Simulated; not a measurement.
**Bi₂SO₂ (Pnnm, No. 58, 10 atoms in the cell; start mp-27891): band gap by level of theory**

No measured value is used here.

| level (code) | value (eV) |
|---|---|
| LDA | 0.76 |
| PBEsol+SOC | (withheld) |
| r²SCAN+SOC | 0.91 (indirect) |
| HSE06+SOC | 1.24 (indirect) |
| G0W0@PBEsol | 1.46 |

### Question
Fill in the missing entries.

### Answer

- PBEsol+SOC, value (eV): 0.54 (indirect)

Computed values are for a static lattice. Levels without +SOC have no spin–orbit coupling; where heavier elements are present it shifts gaps, mostly down, and can invert bands.  G0W0@PBEsol: filled d or f shells below the valence bands can shift G0W0 gaps through exchange with them, which wasn't tested here. The G0W0 value is for a slightly different cell and atomic positions from those of the other levels, so part of its difference from them can come from the structure. Cutoffs and k meshes differ between the levels. The program's density-functional and Hartree–Fock values are scalar-relativistic unless marked +SOC, with PAW data made under PBE.

A start named mp-… is a Materials Project structure, which need not be a measured phase.
